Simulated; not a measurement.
Results of PBE (plane waves, PAW) for CsCl-type NaI (model structure).

Numerical settings: plane-wave cutoff 500 eV, 8×8×8 k mesh, gaussian smearing 0.02 eV, scalar-relativistic PAW data made under PBE.

Cell (relaxed at this level):

```yaml
crystal:
  lattice:
    - [4.06176, 0.00000, 0.00000]
    - [0.00000, 4.06176, 0.00000]
    - [0.00000, 0.00000, 4.06176]
  atoms:
    - { symbol: Na, position: [0.00000, 0.00000, 0.00000] }
    - { symbol: I, position: [0.50000, 0.50000, 0.50000] }
```

Question: Give the computed band gap.

Answer: 
band gap: 2.28 eV (on the SCF k mesh)

Note: the relaxation could raise the start's symmetry but not lower it, so the cell can be a saddle point.

Spin–orbit coupling is not included; with these elements it can move the gap by several tenths of an eV or more.

Computed values are for the static lattice.

It cost roughly 20 core-seconds of CPU time.

A model structure was made by putting elements into a prototype or built by hand; it is no filed structure, need not be a known phase, and can be a saddle point held by its symmetry.

The program is a first-principles code.
